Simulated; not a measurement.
Step 1 of the relaxation of Li interstitial in rock-salt MgO, charge +1: positions (Å) and forces (eV/Å). Calculation: PBE, PAW (plane waves to 420 eV). 2×2×2 shifted k-points, no spin polarisation. The relaxation began from host sites, with small random moves. Other starts of this defect can end lower.

```
65
Lattice="8.5072 0.0000 0.0000 0.0000 8.5072 0.0000 0.0000 0.0000 8.5072" Properties=species:S:1:pos:R:3:forces:R:3 pbc="T T T"
Mg     0.0507     0.0038    -0.0319   -3.0129   -2.7576   -2.4257
Mg    -0.0277     2.1299     2.0737   -2.6092    2.9231    3.3515
Mg     2.0751     0.0084     2.1561    3.4046   -3.0100    2.5238
Mg     2.1637     2.1689     0.0217    2.4079    2.6089   -3.1312
O      0.0475    -0.0297     2.1483    0.3177    1.3596   -1.4337
O     -0.0071     2.1818     0.0229    1.0726   -1.6499    0.6718
O      2.0825     0.0395     0.0090   -0.4441    0.4142    0.7791
O      2.1379     2.1355     2.0685   -0.8871   -0.8136   -0.0262
Mg     0.0250    -0.0498     4.2314   -0.5953    0.4292    0.7133
Mg     0.0442     2.0894     6.3961   -0.3261    0.5004   -0.7258
Mg     2.1041    -0.0554     6.3848    0.3679    0.4351   -0.5760
Mg     2.1245     2.0734     4.2264   -0.0164    0.5669    0.7751
O      0.0339    -0.0470     6.3649   -0.1367    0.5129    0.4934
O      0.0346     2.1547     4.2940    0.0144   -0.5494   -0.7694
O      2.0918    -0.0285     4.2141    0.2737    0.3798    0.0527
O      2.1112     2.0751     6.4066    0.1697    0.1044    0.0575
Mg     0.0264     4.3046     0.0173   -0.1374    0.1371   -0.5128
Mg     0.0575     6.3636     2.1231   -0.7242   -0.4790   -0.0220
Mg     2.1692     4.2821     2.1583   -0.2042    0.1685   -0.2404
Mg     2.1653     6.4213     0.0213   -0.2214   -0.9256   -0.3577
O      0.0176     4.2167     2.0829    0.2766    0.2313    0.3451
O     -0.0406     6.3413    -0.0204    0.7666    0.9216    0.4669
O      2.1401     4.2741    -0.0548   -0.0656   -0.2089    0.7472
O      2.1483     6.4346     2.1125   -0.4226   -0.3704   -0.0661
Mg    -0.0050     4.2521     4.2609   -0.0147   -0.1154    0.1545
Mg     0.0041     6.3871     6.3760   -0.2310   -0.4612    0.0366
Mg     2.1286     4.2503     6.3723   -0.0703    0.0278   -0.0530
Mg     2.1182     6.3781     4.2546    0.2645   -0.1386    0.1704
O      0.0072     4.2532     6.3858    0.0596   -0.1319    0.0723
O     -0.0020     6.3872     4.2592    0.2388   -0.1324   -0.3994
O      2.1343     4.2578     4.2563   -0.0382   -0.1173   -0.3182
O      2.1264     6.3837     6.3888    0.0564    0.2302    0.0958
Mg     4.2451    -0.0444    -0.0394    0.4847    0.3799    0.1923
Mg     4.2408     2.0904     2.0809    0.6476    0.2495    0.4658
Mg     6.3630     0.0171     2.0720   -0.3513   -0.4496    0.5193
Mg     6.4321     2.1571    -0.0031   -0.9851   -0.0333   -0.2770
O      4.2295    -0.0478     2.0997   -0.1005    0.7372    0.0046
O      4.2086     2.1240     0.0396    0.3897   -0.1777   -0.2989
O      6.3607    -0.0358    -0.0439    0.6541    0.7373    0.5690
O      6.4173     2.1484     2.1689   -0.0698   -0.5652   -0.7761
Mg     4.2451    -0.0005     4.2508    0.2838   -0.1716    0.0117
Mg     4.2503     2.1290     6.3724    0.0136   -0.0113    0.0553
Mg     6.3749     0.0020     6.3736    0.0167   -0.1432   -0.1988
Mg     6.3837     2.1352     4.2533    0.1366   -0.0478    0.2279
O      4.2557     0.0087     6.3799   -0.3734   -0.1067    0.0697
O      4.2585     2.1338     4.2507   -0.3872   -0.2728   -0.3113
O      6.3878     0.0037     4.2573    0.1212    0.0522   -0.3266
O      6.3885     2.1255     6.3767    0.1179   -0.1119    0.3377
Mg     4.2555     4.2528    -0.0088    0.0825    0.1369   -0.0650
Mg     4.2463     6.3768     2.1305    0.3623    0.0447    0.0874
Mg     6.3816     4.2467     2.1211   -0.0593    0.3125    0.1029
Mg     6.3882     6.3817     0.0044   -0.1136   -0.2024   -0.1429
O      4.2554     4.2537     2.1180   -0.2134   -0.1500   -0.0107
O      4.2509     6.3883     0.0035   -0.2031    0.0679   -0.0899
O      6.3817     4.2549    -0.0088   -0.0054   -0.2514    0.1915
O      6.3801     6.3834     2.1183    0.2854    0.1358    0.0084
Mg     4.2555     4.2553     4.2450    0.1575    0.0425    0.1435
Mg     4.2520     6.3717     6.3792    0.2123   -0.0793   -0.1802
Mg     6.3764     4.2514     6.3882    0.1827    0.1028   -0.1644
Mg     6.3893     6.3814     4.2529   -0.1877   -0.0127   -0.0125
O      4.2555     4.2611     6.3758   -0.0713   -0.2333    0.0463
O      4.2480     6.3875     4.2536   -0.1120   -0.0058   -0.0455
O      6.3853     4.2571     4.2469    0.0160   -0.0369   -0.0762
O      6.3828     6.3732     6.3756   -0.0551    0.1108    0.0113
Li     1.1064     1.0997     1.0842   -0.4106   -0.1371   -0.5181
```

The cell's energy here lies 3.06 eV above the relaxed end, reached after 4 steps.
